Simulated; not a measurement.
The parent structure is CdGeAs$_{2}$ in the chalcopyrite structure (space group I-42d, No. 122; a = 6.0473 Å, c = 11.4897 Å).

(Cell as relaxed with PBE.)

Levels (PAW): PBE (420 eV, no SOC); r2SCAN (500 eV, no spin-orbit coupling).

Each level relaxes its own structure.

| quantity | PBE | r2SCAN |
|---|---|---|
| volume per atom | 26.26 Å³ | [?] |
| lattice parameter a | 11.428 bohr | [?] |
| lattice parameter c | 21.712 bohr | [?] |

**Question.** What does r2SCAN give?

**Answer.** 
- volume per atom, r2SCAN: 25.26 Å³
- lattice parameter a, r2SCAN: 11.303 bohr
- lattice parameter c, r2SCAN: 21.351 bohr

PBE's volume per atom lies 1.00 Å³ above r2SCAN's (4.0 %); PBE's lattice parameter a lies 0.125 bohr above r2SCAN's (1.1 %); PBE's lattice parameter c lies 0.3617 bohr above r2SCAN's (1.7 %). Neither level is exact; r2SCAN is the comparison here, not a measurement.

No phonon test of stability was made.
